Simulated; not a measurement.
**BeCl2 (Ibam, No. 72), formation enthalpy**

Reference value: -1.696 eV/atom (measured, 298 K, copied from a table, unchecked, not corrected to a static lattice, sources range from -1.714 to -1.694; as tabulated in NASA TM-4513).

Question: What do LDA, PBE, PBEsol, PBE-D3(BJ), PBE-D4 give, and how far is each from the reference?

Answer: 
```tsv
level (code)	value (eV/atom)	difference (eV/atom)
LDA	-1.605	+0.091
PBE	-1.476	+0.220
PBEsol	-1.483	+0.213
PBE-D3(BJ)	-1.492	+0.204
PBE-D4	-1.564	+0.132
```

Closest of these to the reference: LDA (+0.091 eV/atom). Farthest off: PBE (+0.220 eV/atom), PBEsol (+0.213 eV/atom). Of these only LDA lands within 0.1 eV/atom. All 5 levels lie above the reference.

The reference has no zero-point or thermal correction, while the calculations are for a static lattice, so the differences are not the levels' errors alone.  Each level is taken at its own relaxed cell. The program's density-functional and Hartree–Fock values are scalar-relativistic unless marked +SOC, with PAW data made under PBE.

Differences are worked out from the printed values.

The program is an electronic-structure code.
